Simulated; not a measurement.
Starting structure for a constructed model of the (0001) surface of hcp Co, ferromagnetic, a pseudomorphic layer of Mn in the other hollow (bottom of the slab: a bare face, its two planes held).

```yaml
crystal:
  lattice:
    - [2.49292, 0.00000, 0.00000]
    - [-1.24646, 2.15893, 0.00000]
    - [0.00000, 0.00000, 28.50000]
  atoms:
    - { symbol: Co, position: [0.66667, 0.33333, 0.28161] }
    - { symbol: Co, position: [0.33333, 0.66667, 0.35236] }
    - { symbol: Co, position: [0.66667, 0.33333, 0.42310] }
    - { symbol: Co, position: [0.33333, 0.66667, 0.49385] }
    - { symbol: Co, position: [0.66667, 0.33333, 0.56460] }
    - { symbol: Co, position: [0.33333, 0.66667, 0.63535] }
    - { symbol: Mn, position: [0.00000, 0.00000, 0.71839] }
```

Level of theory: PBE (plane waves to 420 eV, PAW).

Model: 7-atom slab, 12.4 Å thick at the start with caps and adatoms (thin: gaps and levels are the slab's own), 17x17x1 mesh, Fermi-Dirac 0.1 eV, dipole correction, 2 atoms held, the rest relaxed; held to the start's symmetry, so lower structures may exist; spin-polarised, with Mn's moment started and ending parallel to Co's (other magnetic orders may lie lower), no spin-orbit, no U. Held atoms (counted from 1): 1, 2.

Question: Which atoms move most when this structure relaxes, how far, and what energy is gained?

Answer: the energy falls by 0.096 eV. In PBE it lies 0.16 eV a 1x1 cell over the lowest computed structure of the same composition (a pseudomorphic layer of Mn in the host's stacking, spin-polarised start). Moves over a fifth of the largest (Å, atoms counted from 1):

```csv
atom,Δx,Δy,Δz
Mn7,0.00,0.00,-0.22
```

Path of the relaxation:

| step | E − E_final (eV) | largest force component (eV/Å) |
|---|---|---|
| 1 | 0.096 | 0.725 |
| 2 | 0.002 | 0.104 |
| 3 | 0.000 | 0.053 |
| 4 | 0.000 | 0.052 |
| 5 | 0.000 | 0.003 |
| 6 | 0.000 | 0.003 |
